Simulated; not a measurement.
Terminations of the (111)A surface of zinc-blende AlAs (Al plane on top), measured from the surface '2x2 with 3 H on 4 top atoms'. Atoms come from or go to: Al: fcc Al, As: rhombohedral As, F: ½ F2(g), H: ½ H2(g), I: ½ I2(g), In: tetragonal indium, Mg: hcp Mg, O: ½ O2(g), Si: silicon. ΔE is the energy of forming the row's surface from that one (negative: more stable at these reservoirs); the vacuum level's shift is aligned on the shared bottom. No zero-point or thermal terms. These are constructed structures in small cells; real faces may alloy, dewet or reconstruct in larger ones, and not all known structures of the face are among them. Slabs of about 14 Å, Fermi-Dirac smearing of 0.025 eV. Bottom of the slabs: H caps. Relaxed from the named starts with such symmetry as they have, on meshes of like density; energies extrapolated to zero smearing; spin only where a row says so; no spin-orbit coupling, no U. Brackets mark spin-polarised runs, whose order is one that fits the cell. Where a second, spin-polarised start was run, the lower counts. A dash marks a value that is undefined for that row (no clear gap, or no work function of a gapped slab) or was not read reliably on its mesh.

Computed with PBE (plane waves to 420 eV, PAW).

| surface | atoms added per 1x1 | ΔE per 1x1 (eV) | slab gap (eV) | shift of the vacuum level (eV) | work function (eV) |
|---|---|---|---|---|---|
| 2x2 In adatom at T4 | -0.75 H, +0.25 In | 0.52 | 0.35 | -0.96 | – |
| 2x2 Mg adatom at T4 [spin, 1.0 μB a cell] | -0.75 H, +0.25 Mg | 0.69 | 0.31 | -1.42 | – |
| 2x2 O adatom at T4 (3 Al–O bonds formed; 1 As–O bonds broke) [spin, 0.5 μB a cell] | -0.75 H, +0.25 O | -0.01 | – | -1.21 | 3.62 |
| 2x2 Si adatom at T4 [spin, 1.0 μB a cell] | -0.75 H, +0.25 Si | 0.69 | 0.31 | -0.77 | – |
| 2x2 with 3 H on 4 top atoms | none | 0.00 | 1.36 | 0.00 | – |
| 2x2 with 2 H on 4 top atoms [spin, 1.0 μB a cell] | -0.25 H | 0.26 | – | -0.28 | – |
| 2x2 O adatom at H3 (3 Al–O bonds formed) [spin, 1.0 μB a cell] | -0.75 H, +0.25 O | -0.23 | 0.69 | -1.16 | – |
| 2x2 Al adatom at T4 | +0.25 Al, -0.75 H | 0.61 | … | -0.94 | – |
| I on every top atom [spin start, no net moment] | -0.75 H, +1 I | -1.16 | – | -0.27 | 5.58 |
| 2x2 with 3 F on 4 top atoms | +0.75 F, -0.75 H | -3.20 | 1.48 | 1.51 | – |
| 2x2 As adatom at T4 (1 As–As bonds broke) | +0.25 As, -0.75 H | 0.31 | 0.62 | -0.43 | – |
| 2x2 Al adatom at H3 | +0.25 Al, -0.75 H | 0.68 | 0.32 | -1.24 | – |

Task: What belongs in the gaps?

Result: 
- 2x2 Al adatom at T4, slab gap (eV): 0.46
